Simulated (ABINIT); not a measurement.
## Several settings converged on Bi (R-3m, 2 atoms in the cell)

```
CELL_PARAMETERS angstrom
      4.14499    -2.26363     0.00000
      4.14499     2.26363     0.00000
      2.90880     0.00000     3.72073
ATOMIC_POSITIONS crystal
  Bi 0.23400 0.23400 0.23400
  Bi 0.76600 0.76600 0.76600
```

Base method: PBEsol, norm-conserving pseudopotentials (PseudoDojo nc-sr-04 PBEsol standard) (plane waves; ABINIT).

Base settings: pseudos = [Bi.upf]; ecut = 33 Ha; occopt = 7; tsmear = 0.1 eV; ngkpt = 4 4 4; nshiftk = 1; shiftk = 0 0 0; potentials = PseudoDojo nc-sr-04 PBEsol standard; nband = 21; kptopt = 1.

**Zone-centre phonons against the cutoff**

In this ladder: tolvrs = default; prtwf = default; prtden = default; istwfk = *1; tolvrs1 = 1e-16; ndtset = 2; prtwf1 = 1; getwfk2 = 1; kptopt2 = 2.

The mesh stays at the base's, so the ladder's end is converged at best in this setting alone.

Frequencies are those of the unrelaxed cell, without the LO-TO term of polar crystals.

Only quantities that move along the ladder and can be compared are tabulated.

```tsv
ecut	highest zone-centre frequency (cm⁻¹)
16 Ha	104.0
20 Ha	101.8
23 Ha	102.0
33 Ha	101.9
50 Ha	101.7
```

Coarsest ecut that holds the highest zone-centre frequency within 2 cm⁻¹ of the last step, with all finer ones: 20 Ha; the step before is off by 2.3 cm⁻¹.

**Zone-centre phonons against the mesh**

In this ladder: tolvrs = default; prtwf = default; prtden = default; istwfk = *1; tolvrs1 = 1e-16; ndtset = 2; prtwf1 = 1; getwfk2 = 1; kptopt2 = 2.

Frequencies are those of the unrelaxed cell, without the LO-TO term of polar crystals.

Only quantities that move along the ladder and can be compared are tabulated.

| ngkpt | highest zone-centre frequency (cm⁻¹) |
|---|---|
| 3 3 3 | 94.8 |
| 5 5 5 | 105.8 |
| 7 7 7 | 105.2 |
| 9 9 9 | 105.5 |

Coarsest ngkpt that holds the highest zone-centre frequency within 5 cm⁻¹ of the last step, with all finer ones: 5 5 5; the step before is off by 11 cm⁻¹.

**Zone-centre phonons against the SCF threshold**

In this ladder: tolvrs = default; prtwf = default; prtden = default; istwfk = *1; ndtset = 2; prtwf1 = 1; getwfk2 = 1; kptopt2 = 2; nqpt2 = 1.

The mesh stays at the base's, so the ladder's end is converged at best in this setting alone.

Frequencies are those of the unrelaxed cell, without the LO-TO term of polar crystals.

Only quantities that move along the ladder and can be compared are tabulated.

```tsv
toldfe1	highest zone-centre frequency (cm⁻¹)
3.7e-05 Ha	108.6
3.7e-07 Ha	101.6
3.7e-09 Ha	101.6
3.7e-13 Ha	101.9
```

Coarsest toldfe1 that holds the highest zone-centre frequency within 1 cm⁻¹ of the last step, with all finer ones: 3.7e-07 Ha; the step before is off by 6.7 cm⁻¹.

On the base run: the starting cell has typed, rounded lattice constants, without a prior relaxation at this level. Its lattice was rescaled by up to half a per cent. Without a gap this mesh is coarse (it stands for a supercell whose shortest vector is 18 Å).
